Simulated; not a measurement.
N on the 1x1 (110) surface of 3C silicon carbide (cut with top plane C + Si), one in a 2x2 cell, started at the site 'over C at depth 1.5 Å'

These are PBE (plane waves to 420 eV, PAW) values and carry that method's errors.

Model: 49-atom slab, 7.7 Å thick at the start under the adsorbate (thin: gaps and levels are the slab's own), 3x3x1 mesh, Fermi-Dirac 0.01 eV, dipole correction, 24 atoms held, the rest relaxed; start symmetry kept, larger cells not searched; spin-polarised, ending with about 3.0 μB a cell; orders that need a larger cell were not tried, no spin-orbit, no U, no dispersion correction. At the end it is bonded to Si. In PBE this state lies 2.46 eV over the lowest of the starts that converged ('top C').

```json
{
 "adsorption energy against ½ N2(g)": "3.18 eV",
 "change_of_the_step_from_the_bottom_to_the_top_vacuum_level_against_the_clean_slab": "0.62 eV",
 "energy_released_by_relaxation": "0.90 eV",
 "height of the binding atom over the mean of the host atoms within 0.3 Å of the top one": "1.560 Å",
 "magnetic_moment_of_the_cell": "3.00 μB",
 "nearest_host_atoms_of_the_binding_atom": "Si at 1.78 Å, C at 3.01 Å, C at 3.01 Å",
 "largest_move_of_a_host_atom": "0.37 Å",
 "cost": "very roughly 13 core-minutes"
}
```

A negative adsorption energy means that the adsorbate is more stable on the surface than in its reference.
